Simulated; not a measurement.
Consider this model of liquid or glassy (it is in mid-quench) hafnia (Hf18O35). The frame is taken from the quench, at a set temperature of 2392 K (mean kinetic temperature of the ramp that ends there 2499 K), run with the CHGNet potential and a short-range wall. O atoms were pushed apart under 1.9 Å during the dynamics, to hinder bonds among them. The volume is set by the preparation, not predicted. It is a model cell: composition and starting density were chosen by hand, and all elements were melted together. Formal charges leave 2 electrons over. The stretch lasted under a few ps.

```yaml
crystal:
  lattice:
    - [8.81895, 0.00000, 0.00000]
    - [0.00000, 8.81895, 0.00000]
    - [0.00000, 0.00000, 8.81895]
  atoms:
    - { symbol: Hf, position: [0.77817, 0.15578, 0.05956] }
    - { symbol: Hf, position: [0.91551, 0.49694, 0.81041] }
    - { symbol: Hf, position: [0.54741, 0.51606, 0.72496] }
    - { symbol: Hf, position: [0.14200, 0.90654, 0.44093] }
    - { symbol: Hf, position: [0.93876, 0.78415, 0.10282] }
    - { symbol: Hf, position: [0.90931, 0.57901, 0.40762] }
    - { symbol: Hf, position: [0.17677, 0.05598, 0.04875] }
    - { symbol: Hf, position: [0.50453, 0.10291, 0.73403] }
    - { symbol: Hf, position: [0.56919, 0.82889, 0.01009] }
    - { symbol: Hf, position: [0.47157, 0.19074, 0.30423] }
    - { symbol: Hf, position: [0.78926, 0.22734, 0.49815] }
    - { symbol: Hf, position: [0.71217, 0.89193, 0.44365] }
    - { symbol: Hf, position: [0.84070, 0.84713, 0.74734] }
    - { symbol: Hf, position: [0.21501, 0.29289, 0.56761] }
    - { symbol: Hf, position: [0.31460, 0.42170, 0.05691] }
    - { symbol: Hf, position: [0.19084, 0.75894, 0.82542] }
    - { symbol: Hf, position: [0.69470, 0.50053, 0.14414] }
    - { symbol: Hf, position: [0.42413, 0.62755, 0.37358] }
    - { symbol: O, position: [0.86584, 0.35873, 0.98980] }
    - { symbol: O, position: [0.57431, 0.01948, 0.13073] }
    - { symbol: O, position: [0.25096, 0.01918, 0.29431] }
    - { symbol: O, position: [0.06532, 0.84600, 0.67325] }
    - { symbol: O, position: [0.79461, 0.38221, 0.67876] }
    - { symbol: O, position: [0.88053, 0.05924, 0.60172] }
    - { symbol: O, position: [0.40417, 0.61191, 0.59718] }
    - { symbol: O, position: [0.41107, 0.35015, 0.70571] }
    - { symbol: O, position: [0.59738, 0.92300, 0.64840] }
    - { symbol: O, position: [0.79698, 0.90845, 0.95178] }
    - { symbol: O, position: [0.17885, 0.67147, 0.36730] }
    - { symbol: O, position: [0.34370, 0.36909, 0.38321] }
    - { symbol: O, position: [0.29433, 0.23401, 0.12984] }
    - { symbol: O, position: [0.26914, 0.07046, 0.58469] }
    - { symbol: O, position: [0.98378, 0.35795, 0.40839] }
    - { symbol: O, position: [0.94439, 0.79271, 0.38923] }
    - { symbol: O, position: [0.51418, 0.83463, 0.38327] }
    - { symbol: O, position: [0.96814, 0.72058, 0.89502] }
    - { symbol: O, position: [0.08052, 0.48309, 0.62421] }
    - { symbol: O, position: [0.75027, 0.69191, 0.60037] }
    - { symbol: O, position: [0.64389, 0.16814, 0.86398] }
    - { symbol: O, position: [0.39387, 0.71816, 0.93303] }
    - { symbol: O, position: [0.16854, 0.82778, 0.04908] }
    - { symbol: O, position: [0.15954, 0.54450, 0.92921] }
    - { symbol: O, position: [0.74205, 0.73929, 0.16983] }
    - { symbol: O, position: [0.98610, 0.12154, 0.10065] }
    - { symbol: O, position: [0.51872, 0.40160, 0.94717] }
    - { symbol: O, position: [0.66102, 0.27725, 0.20696] }
    - { symbol: O, position: [0.80339, 0.05885, 0.32245] }
    - { symbol: O, position: [0.70670, 0.52557, 0.38257] }
    - { symbol: O, position: [0.71852, 0.61147, 0.89219] }
    - { symbol: O, position: [0.48776, 0.58443, 0.15053] }
    - { symbol: O, position: [0.94159, 0.57007, 0.18493] }
    - { symbol: O, position: [0.54566, 0.16713, 0.48834] }
    - { symbol: O, position: [0.33033, 0.06312, 0.87033] }
```

All values below come from PBE, scalar-relativistic without spin-orbit coupling (plane waves to 420 eV, PAW). Sampling: the zone centre alone; Fermi-Dirac width 0.1 eV; no spin polarisation.

**Question.** What static pressure (without the ions' kinetic part) does the frame have on this sampling and cutoff?

**Answer.** 9.08 GPa

**Question.** What forces act on the atoms?

**Answer.** 
| atom | Fx | Fy | Fz |
|---|---|---|---|
| Hf1 | -2.71 | -0.78 | -1.47 |
| Hf2 | 2.97 | -0.90 | 2.56 |
| Hf3 | 2.63 | -0.02 | 3.36 |
| Hf4 | 0.49 | -1.70 | 1.70 |
| Hf5 | 2.48 | 0.01 | 2.18 |
| Hf6 | 4.86 | -3.32 | 3.04 |
| Hf7 | 4.85 | -0.41 | 0.71 |
| Hf8 | -5.17 | 0.93 | -2.44 |
| Hf9 | 0.82 | -0.50 | 1.87 |
| Hf10 | -3.64 | -1.95 | -6.77 |
| Hf11 | 2.88 | 2.03 | -1.81 |
| Hf12 | 0.50 | -0.90 | -0.54 |
| Hf13 | -0.23 | 1.28 | -2.58 |
| Hf14 | 0.08 | 2.58 | 0.01 |
| Hf15 | 2.04 | 7.15 | -4.23 |
| Hf16 | 3.26 | -3.69 | 3.08 |
| Hf17 | 2.25 | -0.55 | -3.27 |
| Hf18 | -3.00 | 0.75 | 0.95 |
| O19 | -0.90 | 0.57 | -0.07 |
| O20 | -1.33 | -0.34 | -0.25 |
| O21 | 0.60 | 0.65 | -1.87 |
| O22 | -0.75 | 1.00 | -2.26 |
| O23 | -3.29 | -1.29 | -2.40 |
| O24 | -0.67 | -1.47 | 0.91 |
| O25 | -0.37 | 1.48 | -0.36 |
| O26 | -2.23 | -3.43 | -2.00 |
| O27 | 2.07 | -0.81 | 0.86 |
| O28 | -1.36 | 2.63 | 1.82 |
| O29 | 3.64 | 1.60 | 0.27 |
| O30 | 0.07 | 0.49 | 0.13 |
| O31 | -0.24 | -2.97 | 0.88 |
| O32 | -1.35 | 0.78 | -0.95 |
| O33 | -1.42 | -2.96 | 0.55 |
| O34 | -1.24 | 4.49 | -0.81 |
| O35 | -1.70 | -1.32 | -1.16 |
| O36 | 0.40 | -1.16 | -2.52 |
| O37 | -0.41 | 0.49 | 2.15 |
| O38 | 1.70 | 0.21 | 0.38 |
| O39 | 3.93 | 0.01 | 2.32 |
| O40 | 1.22 | 0.78 | -2.25 |
| O41 | -0.60 | 1.83 | 0.34 |
| O42 | 0.57 | -1.96 | -0.30 |
| O43 | -5.32 | 0.74 | 0.78 |
| O44 | 0.26 | -0.95 | 0.34 |
| O45 | -1.33 | 1.11 | 1.04 |
| O46 | -0.78 | 2.15 | 1.65 |
| O47 | -0.36 | 0.46 | 0.08 |
| O48 | -4.24 | -1.78 | -1.33 |
| O49 | -1.34 | 0.70 | -0.32 |
| O50 | -1.50 | 0.50 | 1.94 |
| O51 | -0.03 | -0.42 | -0.97 |
| O52 | 4.03 | -0.37 | 5.86 |
| O53 | -1.11 | -1.47 | 1.15 |
(forces in eV/Å)
